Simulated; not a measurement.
Start of a relaxation of (Si,Ti)O2 alloy cell TiO8Si3 (hypothetical). It was built as the tetragonal zirconia type, but a first relaxation with a machine-learned potential has already taken it out of that type, to cations with six oxygen neighbours instead of eight:

```
CELL_PARAMETERS angstrom
      3.03536     2.96936     0.00124
     -3.31186     3.24525     0.00239
     -0.00283     0.00597    10.35645
ATOMIC_POSITIONS crystal
  Si 0.49824 0.00023 0.29436
  Si 0.49528 0.99915 0.80125
  Ti 0.99812 0.50077 0.20208
  Si 0.99510 0.49856 0.70452
  Si 0.99622 0.00019 0.04110
  Ti 0.99675 0.99866 0.54371
  Si 0.49600 0.49940 0.94429
  Si 0.49692 0.49958 0.45108
  O  0.23502 0.85557 0.17739
  O  0.23000 0.82386 0.69153
  O  0.76114 0.14504 0.17777
  O  0.76049 0.17365 0.69144
  O  0.28184 0.81730 0.42662
  O  0.26659 0.82867 0.93115
  O  0.71329 0.18239 0.42671
  O  0.72480 0.17021 0.93121
  O  0.23141 0.32501 0.05418
  O  0.23228 0.35416 0.56803
  O  0.76200 0.67462 0.05452
  O  0.75919 0.64417 0.56832
  O  0.28287 0.31798 0.31871
  O  0.26619 0.32825 0.81456
  O  0.71412 0.68281 0.31925
  O  0.72436 0.66954 0.81452
```

These are PBE (plane waves to 420 eV, PAW) values and carry that method's errors. Scalar-relativistic, without spin–orbit coupling; the runs are not spin-polarised. Its k-point mesh 5×5×2, Fermi–Dirac width 0.01 eV.

Held fixed: nothing of the cell; free forces relaxed under 0.03 eV/Å.

**Question.** What does it relax into, and how much energy is released?

**Answer.** The energy falls by 0.036 eV, and the end has space group P2/c.

```
CELL_PARAMETERS angstrom
      3.03764     2.95604     0.00029
     -3.32192     3.23843    -0.00010
     -0.00057     0.00032    10.39743
ATOMIC_POSITIONS crystal
  Si 0.49665 0.99959 0.29465
  Si 0.49654 0.99959 0.80108
  Ti 0.99667 0.49964 0.20264
  Si 0.99655 0.49956 0.70550
  Si 0.99650 0.99962 0.04017
  Ti 0.99662 0.99956 0.54304
  Si 0.49657 0.49960 0.94461
  Si 0.49660 0.49956 0.45104
  O  0.23464 0.85091 0.17762
  O  0.23113 0.82383 0.69082
  O  0.75864 0.14822 0.17760
  O  0.76201 0.17529 0.69082
  O  0.27841 0.81469 0.42693
  O  0.26784 0.82669 0.93119
  O  0.71478 0.18442 0.42693
  O  0.72532 0.17249 0.93118
  O  0.23115 0.32384 0.05487
  O  0.23459 0.35090 0.56808
  O  0.76203 0.67531 0.05488
  O  0.75859 0.64820 0.56809
  O  0.27842 0.31469 0.31876
  O  0.26782 0.32667 0.81450
  O  0.71481 0.68443 0.31877
  O  0.72530 0.67248 0.81451
```
